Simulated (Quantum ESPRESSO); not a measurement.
# Convergence series on Mg₆AlSn (Amm2, 8 atoms in the cell)

```
CELL_PARAMETERS angstrom
      5.28193     0.00000     0.00000
      0.00000     3.22637     5.45756
      0.00000    -3.22637     5.45756
ATOMIC_POSITIONS crystal
  Mg 0.50000 0.83324 0.33374
  Mg 0.50000 0.33374 0.83324
  Mg 0.00000 0.67156 0.16084
  Mg 0.00000 0.16084 0.67156
  Mg 0.00000 0.66882 0.66882
  Mg 0.00000 0.16575 0.16575
  Al 0.50000 0.83273 0.83273
  Sn 0.50000 0.33334 0.33334
```

Method of the run: PBEsol, SSSP 1.1.2 efficiency (PBE) pseudopotentials (plane waves; Quantum ESPRESSO).

The starting cell comes from a database of computed structures (which also holds hypothetical and non-ambient phases and stackings), without a prior relaxation at this level. Its lattice was rescaled by a random factor within 2.5 % of one. In the base run, with a pressure of about -3 GPa the cell is away from its equilibrium volume at this level.

Held fixed: ecutwfc = 40 Ry; ecutrho = 320 Ry; occupations = smearing; smearing = marzari-vanderbilt; degauss = 0.0073499 Ry; input_dft = pbesol; conv_thr = 1e-10 Ry; mixing_beta = 0.3.

ΔF is the free energy per atom less that of the last row (automatic 12 12 12 0 0 0).

The series runs over K_POINTS = automatic 1 1 1 0 0 0; automatic 2 2 2 0 0 0; automatic 3 3 3 0 0 0; automatic 4 3 3 0 0 0; automatic 4 4 4 0 0 0; automatic 5 5 5 0 0 0; automatic 6 6 6 0 0 0; automatic 7 7 7 0 0 0; automatic 8 8 8 0 0 0; automatic 10 10 10 0 0 0; automatic 12 12 12 0 0 0.

Question: From which setting on does the largest force stay within 0.02 eV/Å of the last one?

Answer: From K_POINTS = automatic 6 6 6 0 0 0 on; the one before it is off by 0.035 eV/Å. The value it settles on is 0.043 eV/Å at this level of theory and with the other settings as held.

```
K_POINTS                  ΔF (meV/atom)  pressure (GPa)  largest force (eV/Å)  k-points  plane waves
------------------------  -------------  --------------  --------------------  --------  -----------
automatic 1 1 1 0 0 0             -99.7           -3.37                 0.382         1         5357
automatic 2 2 2 0 0 0              -3.3           -2.72                 0.104         6         5384
automatic 3 3 3 0 0 0             -27.8           -3.08                 0.133         8         5381
automatic 4 3 3 0 0 0             -24.0           -3.01                 0.059        12         5398
automatic 4 4 4 0 0 0               5.6           -2.90                 0.076        21         5390
automatic 5 5 5 0 0 0               7.3           -2.83                 0.078        27         5382
automatic 6 6 6 0 0 0               2.3           -2.78                 0.035        52         5398
automatic 7 7 7 0 0 0              0.30           -2.80                 0.028        64         5396
automatic 8 8 8 0 0 0             -1.10           -2.82                 0.046       105         5396
automatic 10 10 10 0 0 0           0.23           -2.81                 0.038       186         5402
automatic 12 12 12 0 0 0           0.00           -2.80                 0.043       301         5402
```
